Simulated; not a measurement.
Co on the Al site in corundum (start: the Al site; 120-site cell, 2×2×2 Γ-centred sampling). Method: PBE, PAW (plane waves to 420 eV). Total energies of the localised charge states, counted from that of charge +1, and their image corrections (point charge with alignment); the host's valence-band maximum lies at 7.358 eV on the cells' energy zero and its gap is 5.85 eV.

```tsv
charge	moment (μB)	E − E(first) (eV)	correction (eV)
+1	1.0	0.000	0.239
0	not spin-polarised	8.384	0.000
−1	1.0	19.089	0.112
−2	2.0	30.699	0.590
```

Task: Derive the transition levels above the valence-band maximum and say which of them are thermodynamic.

Result: A level is the Fermi energy at which two charges have equal formation energy: ε(q/q′) = [E(q′) + corr(q′) − E(q) − corr(q)] / (q − q′) − E_VBM.
ε(+1/0) = [(8.384 + 0.000) − (0.000 + 0.239)] / 1 − 7.358 = 0.79 eV
ε(0/−1) = [(19.089 + 0.112) − (8.384 + 0.000)] / 1 − 7.358 = 3.46 eV
ε(−1/−2) = [(30.699 + 0.590) − (19.089 + 0.112)] / 1 − 7.358 = 4.73 eV
Thermodynamic levels at least 0.1 eV inside the gap: (+1/0) at 0.79 eV; (0/−1) at 3.46 eV; (−1/−2) at 4.73 eV. They hold to tenths of an eV in this cell. Only the charges listed were compared. Flagged in the runs: a host whose relaxation on this sampling wasn't shown to rest, a strain field that reaches the edge of the cell.
